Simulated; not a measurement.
**What Sb → Ir does to Mg3Sb2**

The parent structure is Mg$_{3}$Sb$_{2}$ (space group P-3m1, No. 164; a = 4.567 Å, c = 7.247 Å).

It is then changed as follows: Ir takes the place of Sb on all its sites; the structure is relaxed again.

All numbers come from r2SCAN (PAW, scalar-relativistic without spin-orbit coupling). k-mesh 12×12×9 (Γ-centred); smearing 0.05 eV (Fermi–Dirac), for the changed cell.

The volume per atom falls by 8.20 Å³, from 26.18 Å³ to 17.98 Å³ and the density goes up by 4.435 g/cm³ (4.01 g/cm³ → 8.45 g/cm³). The lattice parameter a falls by 0.126 Å to 4.441 Å and the c/a ratio shrinks by 0.402 (1.587 → 1.185). The space group stays P-3m1 (No. 164) and the band gap changes from 0.61 eV to zero.

Final structure:

```
CELL_PARAMETERS angstrom
      4.44072     0.00000     0.00000
     -2.22036     3.84578     0.00000
      0.00000     0.00000     5.26341
ATOMIC_POSITIONS crystal
  Ir 0.33333 0.66667 0.12095
  Ir 0.66667 0.33333 0.87905
  Mg 0.00000 0.00000 0.00000
  Mg 0.33333 0.66667 0.63012
  Mg 0.66667 0.33333 0.36988
```

With Ir and Sb present, leaving out spin-orbit coupling can change the band edges. No phonon test of stability was made. As relaxed here, Mg3Ir2 is a hypothetical phase, not in the database extracts checked. The final runs are not spin-polarised. Mg3Ir2 changed shape or symmetry markedly on relaxing and may have left the parent's structure type.
